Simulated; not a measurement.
Bond-angle distributions (per cent of the angles at each element, bins of 10°) of a relaxed model of amorphous Zn32O20N8 at 5.34 g/cm³. All values below come from PBE, scalar-relativistic without spin-orbit coupling (plane waves to 420 eV, PAW).

Preparation: random packing, a CHGNet melt and quench, and a DFT relaxation. O and N atoms were pushed apart under 1.9 Å during the dynamics, to hinder bonds among them. The hot cell started wider than the set density and was brought back towards it in steps. It is the lowest in DFT energy of 8 quenches. It is a model cell: composition and starting density were chosen by hand, and all elements were melted together. No dispersion term was used. A short ab initio anneal came between quench and relaxation. Its density started from a set value of 5.34 and ended at 5.34 g/cm³. The quench (nominally 400 K/ps over its main leg) was far faster than any real one, so the model tends to hold more defects than a real film. One small periodic cell is one sample of the glass; other quenches scatter about these values. The volume was held where the preparation left it and the shape relaxed, at a PBE pressure of 1.8 GPa. Stress components on the final sampling reach 2.0 GPa. On a 2×2×2 Γ-centred mesh force components of up to 0.55 eV/Å stay, since the relaxation ran on the zone centre alone.

Bonds are counted up to Zn-Zn 2.68 Å, Zn-O 2.42 Å, Zn-N 2.48 Å, O-O 1.58 Å, O-N 1.64 Å, N-N 1.70 Å. Two cations that share two anions don't count as bonded, nor two that share one unless they lie closer than Zn-Zn 2.61 Å.

```csv
angle (°),at Zn,at O,at N
50-60,0,0,0
60-70,0,0,0
70-80,0,2,3
80-90,9,15,22
90-100,16,14,17
100-110,24,27,17
110-120,23,17,15
120-130,14,15,15
130-140,9,8,5
140-150,1,2,3
150-160,3,0,2
160-170,1,0,0
170-180,0,1,2
```

They go with these counts of neighbours within the cut-offs, cation contacts included: Zn mean 3.5, most often 4; O mean 4.0, most often 4; N mean 4.4, most often 4.
